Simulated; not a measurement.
Energy of TiSi in a hypothetical CoSn-type structure (space group No. 191) less that of TiSi (space group No. 62), by level of theory

No measured value is used here.

| level (code) | value (meV/atom) |
|---|---|
| PBE | 581 |
| PBEsol | … |
| PBE-D3(BJ) | 685 |

Problem. Fill in the missing entries.

Solution. 
- PBEsol, value (meV/atom): 623

Each level is taken at its own relaxed cell. The program's density-functional and Hartree–Fock values are scalar-relativistic unless marked +SOC, with PAW data made under PBE.
